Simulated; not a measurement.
# C on the 1x1 (0001) surface of hexagonal WC (cut with top plane W), one in a 2x2 cell, started at the site 'bridge W-W (span 2.9 Å)'

Host crystal: hexagonal WC, a metal or without a clear band gap (PBE).

Computed with PBE (plane waves to 420 eV, PAW).

Set-up: 29 atoms, 8.4 Å thick at the start under the adsorbate (thin: gaps and levels are the slab's own); mesh 6x6x1; 0.1 eV smearing; dipole correction on; 12 atoms held, the rest relaxed; symmetry of the start imposed; no spin, no spin-orbit, no U, no dispersion correction. At the end it is bonded to 3 W. In PBE it is, or lies within 0.03 eV of, the lowest of the starts that converged.

- adsorption energy against an atom of graphite: 0.28 eV
- work function of the top face: 5.42 eV
- change of the work function: 0.52 eV
- change of the step from the bottom to the top vacuum level, against the clean slab: 0.50 eV
- energy released by relaxation: 3.03 eV
- height of the binding atom over the mean of the host atoms within 0.3 Å of the top one: 1.176 Å
- nearest host atoms of the binding atom: W at 2.03 Å, W at 2.03 Å, W at 2.03 Å
- largest move of a host atom: 0.05 Å
- note: in the relaxation the adsorbate left its starting site by 0.8 Å
- cost: around 27 core-minutes (rough)

A negative adsorption energy means that the adsorbate is more stable on the surface than in its reference.
